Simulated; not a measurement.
Structures of equal composition on the (111)A surface of 3C silicon carbide (Si plane on top): (√3x√3)R30° Pb adatom at H3; (√3x√3)R30° Pb adatom at T4. The slabs share one bottom face, and each structure is named by its start. These are constructed structures in small cells; real faces may alloy, dewet or reconstruct in larger ones, and not all known structures of the face are among them. Slabs of about 10 Å, Fermi-Dirac smearing of 0.025 eV. Bottom of the slabs: H caps. Relaxed from the named starts with such symmetry as they have, on meshes of like density; energies extrapolated to zero smearing; spin only where a row says so; no spin-orbit coupling, no U. Brackets mark spin-polarised runs, whose order is one that fits the cell. Where a second, spin-polarised start was run, the lower counts.

Calculation: PBE (plane waves to 420 eV, PAW).

### Question
Rank these by energy per 1x1 cell (lowest first), as PBE gives it.

### Answer
(√3x√3)R30° Pb adatom at T4 (0.000 eV [spin, 1.0 μB per √3x√3 cell], a narrow gap of 0.11 eV by band count), (√3x√3)R30° Pb adatom at H3 (0.119 eV [spin start, no net moment], no gap on the mesh)
